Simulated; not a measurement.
Nb under a change: tensor shear ε_xy = +1.14 %

Take Nb in the bcc (W type) structure (space group Im-3m, No. 229; a = 3.304 Å; relaxed with 0.1 eV smearing) as the base. Axes: x, y, z lie along the cube axes.

Perturbation: a pure shear with ε_xy = ε_yx = 0.0114, atoms relaxed at fixed cell.

Method: Kohn–Sham DFT with the r2SCAN functional, run with PAW and 500 eV plane waves, without spin-orbit coupling. Γ-centred 28×28×28 mesh, Fermi–Dirac width 0.1 eV.

The volume per atom is still 18.04 Å³ and the space group changes from Im-3m (No. 229) to Fmmm (No. 69). The energy grows by 0.3 meV/atom and the band gap is still zero. The stress (xx, yy, zz, yz, xz, xy; compression positive) amounts to (0.0, 0.0, 0.1, 0.0, 0.0, -0.2) GPa.

The cells carry an imposed strain or load. No phonon test of stability was made. All final runs are without spin polarisation.
